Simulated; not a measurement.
The starting structures come from a database of crystals and need not be the phases stable at ambient conditions.

 Where the default PAW files enter, the runs use the earlier of the program's two default sets.

Given:

```
CELL_PARAMETERS angstrom
      4.29765     0.00000     0.00000
     -2.14883     3.72187     0.00000
      0.00000     0.00000     7.00787
ATOMIC_POSITIONS crystal
  Cd 0.00000 0.00000 0.49023
  Cd 0.33333 0.66667 0.00964
  Se 0.33333 0.66667 0.62575
  S  0.00000 0.00000 0.12238
```

Space group of this cell: P3m1. The cell is taken as given; by r2SCAN its mean pressure is -1.7 GPa.

Level of theory: r2SCAN (plane waves, PAW).

The current runs along the normal of the first two printed vectors; no spin-orbit coupling. Scaled by the factor s: the length along the current (ions clamped). The meshes follow the cell: 12×12×6 and 12×12 across at s = 0.97, 12×12×4 and 12×12 across at s = 1.00, 12×12×4 and 12×12 across at s = 1.03.

| s | mean pressure (GPa) | band gap (eV) |
|---|---|---|
| 0.97 | -0.1 | ? |
| 1.00 | -1.7 | 1.15 |
| 1.03 | -3.0 | 1.02 |

Task: Take the slope of the band gap against ln s from the two given rows, extrapolate to s = 0.97, and say what the run there gives.

Result: Slope = (1.02 − 1.15) / ln 1.03 = -4.40 eV. The line gives 1.15 + (-4.40) × ln 0.97 = 1.28 eV. The run gives 1.27 eV, on the line within the rounding of the printed gaps. That rounding also leaves the first decimal of the slope uncertain.
